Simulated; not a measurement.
Consider TaS$_{2}$ in the CdI2 type structure (space group P-3m1, No. 164; a = 3.369 Å, c = 5.948 Å; layered, stacked along the Cartesian z axis; relaxed with 0.1 eV smearing). Axes: x lies along a and z along c of the hexagonal cell.

Computed with r2SCAN+rVV10, PAW, 500 eV (without spin-orbit coupling).

Before the change:

The shortest interatomic distance is 2.467 Å.

The change: biaxial strain +2.65 %, plane normal [001], relaxed out of plane (Cartesian); in-plane vectors clamped, the third vector and the atoms free.

**Question.** What does the calculation give for the shortest interatomic distance and in-plane stress after the change?

**Answer.** The shortest interatomic distance increases by 0.017 Å (2.467 Å → 2.484 Å); the mean in-plane stress (compression positive) comes out as -5.0 GPa.

Whether these cells are dynamically stable was not tested. All final runs are without spin polarisation. An odd electron count without spin: TaS2.
